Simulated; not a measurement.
Consider this model of amorphous Si22O50H4 on bcc Mo (110). The frame is taken from a snapshot of dynamics held at 1485 K (mean kinetic temperature of the stretch 1504 K), run with the CHGNet potential and a short-range wall. O atoms were pushed apart under 1.9 Å during the dynamics, to hinder bonds among them. The film was packed at a set density and make-up, and crystal atoms are held in the hot stages. The stretch lasted under a few ps.

```yaml
crystal:
  lattice:
    - [9.48245, 0.00000, 0.00000]
    - [0.00000, 8.94014, 0.00000]
    - [0.00000, 0.00000, 21.40718]
  atoms:
    - { symbol: Mo, position: [0.00342, 0.95636, 0.01296] }
    - { symbol: Mo, position: [0.12122, 0.25546, 0.99922] }
    - { symbol: Mo, position: [0.99702, 0.49676, 0.00313] }
    - { symbol: Mo, position: [0.21861, 0.76440, 0.01815] }
    - { symbol: Mo, position: [0.34303, 0.00087, 0.01898] }
    - { symbol: Mo, position: [0.50127, 0.22996, 0.02033] }
    - { symbol: Mo, position: [0.29997, 0.48544, 0.00987] }
    - { symbol: Mo, position: [0.53124, 0.76335, 0.02231] }
    - { symbol: Mo, position: [0.66095, 0.01050, 0.01932] }
    - { symbol: Mo, position: [0.81835, 0.24332, 0.01868] }
    - { symbol: Mo, position: [0.67254, 0.51853, 0.01959] }
    - { symbol: Mo, position: [0.84166, 0.74787, 0.01493] }
    - { symbol: Mo, position: [0.16667, 0.00000, 0.11842] }
    - { symbol: Mo, position: [0.00000, 0.25000, 0.11842] }
    - { symbol: Mo, position: [0.16667, 0.50000, 0.11842] }
    - { symbol: Mo, position: [0.00000, 0.75000, 0.11842] }
    - { symbol: Mo, position: [0.50000, 0.00000, 0.11842] }
    - { symbol: Mo, position: [0.33333, 0.25000, 0.11842] }
    - { symbol: Mo, position: [0.50000, 0.50000, 0.11842] }
    - { symbol: Mo, position: [0.33333, 0.75000, 0.11842] }
    - { symbol: Mo, position: [0.83333, 0.00000, 0.11842] }
    - { symbol: Mo, position: [0.66666, 0.25000, 0.11842] }
    - { symbol: Mo, position: [0.83333, 0.50000, 0.11842] }
    - { symbol: Mo, position: [0.66666, 0.75000, 0.11842] }
    - { symbol: Mo, position: [0.00000, 0.00000, 0.22283] }
    - { symbol: Mo, position: [0.16667, 0.25000, 0.22283] }
    - { symbol: Mo, position: [0.00000, 0.50000, 0.22283] }
    - { symbol: Mo, position: [0.16667, 0.75000, 0.22283] }
    - { symbol: Mo, position: [0.33333, 0.00000, 0.22283] }
    - { symbol: Mo, position: [0.50000, 0.25000, 0.22283] }
    - { symbol: Mo, position: [0.33333, 0.50000, 0.22283] }
    - { symbol: Mo, position: [0.50000, 0.75000, 0.22283] }
    - { symbol: Mo, position: [0.66666, 0.00000, 0.22283] }
    - { symbol: Mo, position: [0.83333, 0.25000, 0.22283] }
    - { symbol: Mo, position: [0.66666, 0.50000, 0.22283] }
    - { symbol: Mo, position: [0.83333, 0.75000, 0.22283] }
    - { symbol: Mo, position: [0.16236, 0.95874, 0.32830] }
    - { symbol: Mo, position: [0.01065, 0.23474, 0.32036] }
    - { symbol: Mo, position: [0.18774, 0.46815, 0.32013] }
    - { symbol: Mo, position: [0.99382, 0.74407, 0.31315] }
    - { symbol: Mo, position: [0.48307, 0.98208, 0.31688] }
    - { symbol: Mo, position: [0.32260, 0.25792, 0.34010] }
    - { symbol: Mo, position: [0.49557, 0.51865, 0.33271] }
    - { symbol: Mo, position: [0.34743, 0.74659, 0.32630] }
    - { symbol: Mo, position: [0.80595, 0.97190, 0.31722] }
    - { symbol: Mo, position: [0.67583, 0.23067, 0.33730] }
    - { symbol: Mo, position: [0.83876, 0.48696, 0.33982] }
    - { symbol: Mo, position: [0.65993, 0.76238, 0.32196] }
    - { symbol: Si, position: [0.34882, 0.93310, 0.76993] }
    - { symbol: Si, position: [0.88354, 0.61223, 0.84047] }
    - { symbol: Si, position: [0.60366, 0.68831, 0.57039] }
    - { symbol: Si, position: [0.13219, 0.78288, 0.49423] }
    - { symbol: Si, position: [0.01790, 0.44390, 0.71922] }
    - { symbol: Si, position: [0.85937, 0.47063, 0.59676] }
    - { symbol: Si, position: [0.34424, 0.02215, 0.54186] }
    - { symbol: Si, position: [0.13502, 0.17496, 0.79121] }
    - { symbol: Si, position: [0.78502, 0.11605, 0.58515] }
    - { symbol: Si, position: [0.29145, 0.51365, 0.42201] }
    - { symbol: Si, position: [0.14826, 0.41293, 0.91310] }
    - { symbol: Si, position: [0.69224, 0.20493, 0.86033] }
    - { symbol: Si, position: [0.30822, 0.37218, 0.51319] }
    - { symbol: Si, position: [0.19915, 0.70130, 0.69615] }
    - { symbol: Si, position: [0.86284, 0.64528, 0.48410] }
    - { symbol: Si, position: [0.45760, 0.97497, 0.89929] }
    - { symbol: Si, position: [0.90841, 0.96008, 0.80769] }
    - { symbol: Si, position: [0.92883, 0.90324, 0.66843] }
    - { symbol: Si, position: [0.31378, 0.62774, 0.57951] }
    - { symbol: Si, position: [0.62568, 0.92313, 0.67259] }
    - { symbol: Si, position: [0.64071, 0.91349, 0.48452] }
    - { symbol: Si, position: [0.63435, 0.51337, 0.81393] }
    - { symbol: O, position: [0.33840, 0.19811, 0.53165] }
    - { symbol: O, position: [0.64526, 0.55390, 0.73895] }
    - { symbol: O, position: [0.31516, 0.01479, 0.61720] }
    - { symbol: O, position: [0.78392, 0.82621, 0.69526] }
    - { symbol: O, position: [0.34455, 0.09723, 0.92918] }
    - { symbol: O, position: [0.49116, 0.44876, 0.83970] }
    - { symbol: O, position: [0.58122, 0.92718, 0.93689] }
    - { symbol: O, position: [0.72473, 0.56856, 0.86660] }
    - { symbol: O, position: [0.49032, 0.95395, 0.71918] }
    - { symbol: O, position: [0.91024, 0.53332, 0.77199] }
    - { symbol: O, position: [0.98918, 0.52684, 0.89061] }
    - { symbol: O, position: [0.76864, 0.21957, 0.93076] }
    - { symbol: O, position: [0.95936, 0.47923, 0.65565] }
    - { symbol: O, position: [0.23825, 0.67987, 0.44032] }
    - { symbol: O, position: [0.07365, 0.79641, 0.65912] }
    - { symbol: O, position: [0.78572, 0.05614, 0.82547] }
    - { symbol: O, position: [0.13449, 0.30229, 0.85104] }
    - { symbol: O, position: [0.03298, 0.26113, 0.73780] }
    - { symbol: O, position: [0.86891, 0.27642, 0.39096] }
    - { symbol: O, position: [0.68883, 0.08824, 0.65172] }
    - { symbol: O, position: [0.48416, 0.94024, 0.51092] }
    - { symbol: O, position: [0.92931, 0.99806, 0.60302] }
    - { symbol: O, position: [0.16344, 0.53998, 0.72719] }
    - { symbol: O, position: [0.41128, 0.87255, 0.83731] }
    - { symbol: O, position: [0.87437, 0.78406, 0.82645] }
    - { symbol: O, position: [0.28572, 0.12160, 0.76469] }
    - { symbol: O, position: [0.71442, 0.74587, 0.50410] }
    - { symbol: O, position: [0.29564, 0.43956, 0.58558] }
    - { symbol: O, position: [0.17004, 0.40493, 0.46641] }
    - { symbol: O, position: [0.14040, 0.87787, 0.93592] }
    - { symbol: O, position: [0.19638, 0.93535, 0.52148] }
    - { symbol: O, position: [0.95965, 0.80467, 0.47478] }
    - { symbol: O, position: [0.70518, 0.55340, 0.60572] }
    - { symbol: O, position: [0.16245, 0.69457, 0.56379] }
    - { symbol: O, position: [0.93421, 0.97877, 0.73278] }
    - { symbol: O, position: [0.92614, 0.51924, 0.53155] }
    - { symbol: O, position: [0.72130, 0.06448, 0.50804] }
    - { symbol: O, position: [0.06018, 0.03212, 0.83113] }
    - { symbol: O, position: [0.43189, 0.43028, 0.46353] }
    - { symbol: O, position: [0.70078, 0.34340, 0.81339] }
    - { symbol: O, position: [0.81162, 0.30506, 0.58387] }
    - { symbol: O, position: [0.57092, 0.82557, 0.61320] }
    - { symbol: O, position: [0.83915, 0.56073, 0.42494] }
    - { symbol: O, position: [0.51183, 0.23843, 0.39106] }
    - { symbol: O, position: [0.45545, 0.62989, 0.54216] }
    - { symbol: O, position: [0.62380, 0.91325, 0.40897] }
    - { symbol: O, position: [0.28399, 0.53625, 0.91222] }
    - { symbol: O, position: [0.54950, 0.10769, 0.86577] }
    - { symbol: O, position: [0.23032, 0.80151, 0.75945] }
    - { symbol: O, position: [0.34265, 0.70161, 0.65743] }
    - { symbol: H, position: [0.13093, 0.97871, 0.90763] }
    - { symbol: H, position: [0.40074, 0.48723, 0.85828] }
    - { symbol: H, position: [0.32770, 0.92424, 0.63585] }
    - { symbol: H, position: [0.70271, 0.63132, 0.72267] }
```

Level of theory: PBE, scalar-relativistic without spin-orbit coupling (plane waves to 420 eV, PAW). Sampling: a 2×2×1 Γ-centred mesh; Fermi-Dirac width 0.1 eV; no spin polarisation.

Question: What static pressure (without the ions' kinetic part) does the frame have on this sampling and cutoff?

Answer: 1.81 GPa

Question: Give the forces on the atoms.

Answer: 
| atom | Fx | Fy | Fz |
|---|---|---|---|
| Mo1 | 0.30 | 1.31 | -0.34 |
| Mo2 | 1.22 | -0.81 | 3.10 |
| Mo3 | -1.28 | 0.15 | 1.81 |
| Mo4 | -2.58 | -1.38 | -2.09 |
| Mo5 | -1.19 | 1.09 | 0.38 |
| Mo6 | -0.86 | 2.13 | -0.20 |
| Mo7 | 2.04 | 0.46 | -0.08 |
| Mo8 | -1.31 | -1.21 | -1.60 |
| Mo9 | 1.38 | -0.49 | -0.25 |
| Mo10 | 0.88 | 0.64 | -0.88 |
| Mo11 | -0.66 | -1.07 | -0.14 |
| Mo12 | -0.17 | -0.16 | 1.12 |
| Mo13 | -0.19 | 0.04 | -0.46 |
| Mo14 | -0.08 | -0.04 | -0.48 |
| Mo15 | -0.38 | -0.34 | -0.97 |
| Mo16 | 0.13 | -0.28 | -0.39 |
| Mo17 | 0.01 | 0.15 | 1.10 |
| Mo18 | -0.23 | 0.11 | -0.32 |
| Mo19 | 0.01 | 0.11 | -0.57 |
| Mo20 | 0.94 | -0.33 | 1.00 |
| Mo21 | 0.23 | 0.10 | 0.51 |
| Mo22 | -0.16 | 0.14 | 0.63 |
| Mo23 | 0.27 | 0.01 | -0.37 |
| Mo24 | 0.69 | 0.25 | 0.65 |
| Mo25 | 0.11 | -0.06 | -0.23 |
| Mo26 | 0.43 | -0.66 | -0.89 |
| Mo27 | -0.42 | -0.80 | -0.41 |
| Mo28 | 0.14 | -0.47 | -0.48 |
| Mo29 | -0.87 | 0.19 | -0.12 |
| Mo30 | -0.08 | -0.06 | 0.75 |
| Mo31 | 0.80 | -0.43 | 0.07 |
| Mo32 | -0.09 | -0.60 | -0.51 |
| Mo33 | -0.24 | 0.49 | -1.21 |
| Mo34 | 0.22 | 0.09 | 0.39 |
| Mo35 | 0.06 | -0.38 | 1.12 |
| Mo36 | -0.22 | -1.01 | -1.26 |
| Mo37 | 0.08 | 2.20 | -0.95 |
| Mo38 | -0.88 | 0.10 | 1.82 |
| Mo39 | -1.93 | 1.80 | -0.51 |
| Mo40 | 0.42 | -0.45 | 1.83 |
| Mo41 | 0.96 | 1.61 | 2.21 |
| Mo42 | 1.53 | -2.16 | -1.51 |
| Mo43 | 1.16 | -0.93 | -1.49 |
| Mo44 | -2.12 | -0.57 | 0.14 |
| Mo45 | 1.99 | 2.69 | 1.76 |
| Mo46 | 0.02 | 1.72 | 0.08 |
| Mo47 | -0.17 | -1.14 | -2.03 |
| Mo48 | -0.49 | -2.66 | 1.25 |
| Si49 | 1.15 | 1.70 | 0.13 |
| Si50 | 1.75 | -2.61 | 0.28 |
| Si51 | 2.30 | -3.63 | 0.65 |
| Si52 | 0.94 | -0.84 | -0.20 |
| Si53 | 0.70 | -0.94 | 7.82 |
| Si54 | -1.66 | -0.56 | 0.03 |
| Si55 | -1.29 | 0.09 | 0.68 |
| Si56 | -1.54 | 1.83 | 2.44 |
| Si57 | 0.72 | 0.73 | -0.41 |
| Si58 | 0.29 | -1.63 | -0.80 |
| Si59 | -0.43 | 1.47 | -4.10 |
| Si60 | 0.86 | -2.83 | -0.62 |
| Si61 | -0.36 | -2.93 | 0.99 |
| Si62 | -1.82 | 1.31 | 2.29 |
| Si63 | 2.30 | 1.95 | 0.92 |
| Si64 | -3.55 | 3.97 | -5.45 |
| Si65 | 2.76 | -2.11 | -1.19 |
| Si66 | 2.21 | -1.87 | -0.63 |
| Si67 | -1.95 | -2.29 | 5.18 |
| Si68 | 0.91 | 0.12 | 2.63 |
| Si69 | -0.62 | 3.14 | -3.68 |
| Si70 | -3.58 | -4.41 | -4.69 |
| O71 | 0.16 | 0.08 | -1.13 |
| O72 | -1.72 | 0.01 | 1.03 |
| O73 | 0.69 | 2.92 | -1.46 |
| O74 | -5.17 | -1.28 | -2.83 |
| O75 | -0.70 | -0.89 | 1.50 |
| O76 | -3.32 | 0.86 | 0.56 |
| O77 | 4.68 | -5.00 | 4.71 |
| O78 | 3.61 | 4.28 | 3.98 |
| O79 | 0.18 | -1.14 | 0.35 |
| O80 | 1.31 | -0.78 | -0.84 |
| O81 | 0.85 | 0.63 | 1.28 |
| O82 | -0.66 | 0.28 | -1.31 |
| O83 | -1.55 | 0.76 | -4.21 |
| O84 | -1.77 | 3.84 | 2.61 |
| O85 | -1.36 | -0.20 | 0.87 |
| O86 | -3.54 | 3.81 | 1.83 |
| O87 | 0.98 | -0.71 | -1.22 |
| O88 | 0.85 | 1.27 | -0.29 |
| O89 | -0.88 | 0.34 | -2.15 |
| O90 | -0.15 | -0.23 | -2.19 |
| O91 | -1.60 | -0.39 | 0.73 |
| O92 | -2.27 | 1.66 | -0.88 |
| O93 | 0.13 | -0.49 | -0.92 |
| O94 | -0.36 | 0.83 | 0.54 |
| O95 | 1.05 | 2.66 | 0.16 |
| O96 | 0.81 | -2.95 | 0.15 |
| O97 | -2.22 | -0.70 | 2.89 |
| O98 | -0.01 | 1.74 | -0.91 |
| O99 | 1.65 | 0.29 | 0.96 |
| O100 | -1.24 | 2.38 | -0.49 |
| O101 | 0.69 | 1.27 | -2.42 |
| O102 | 1.81 | -1.97 | 1.09 |
| O103 | -1.51 | 2.77 | -1.40 |
| O104 | -0.35 | -0.47 | -2.55 |
| O105 | 2.64 | 3.04 | 2.53 |
| O106 | 0.16 | 2.17 | -0.04 |
| O107 | 1.98 | 0.48 | 3.88 |
| O108 | 0.52 | 0.21 | -0.12 |
| O109 | -1.58 | 1.19 | 0.50 |
| O110 | 1.42 | -2.80 | -0.40 |
| O111 | -0.61 | -5.48 | -0.25 |
| O112 | 0.49 | 0.76 | 0.27 |
| O113 | -0.98 | -0.90 | -2.28 |
| O114 | 0.04 | -0.67 | -1.58 |
| O115 | 3.01 | 1.74 | -0.74 |
| O116 | 1.02 | -0.68 | 0.14 |
| O117 | -0.82 | -1.08 | 0.81 |
| O118 | 0.28 | 2.53 | -1.71 |
| O119 | 0.87 | 1.13 | -0.90 |
| O120 | 0.30 | -1.41 | -3.82 |
| H121 | 0.63 | -2.59 | 1.26 |
| H122 | 0.84 | 0.24 | -0.13 |
| H123 | 0.41 | -3.06 | 1.58 |
| H124 | 0.86 | 0.94 | -0.22 |
(forces in eV/Å)
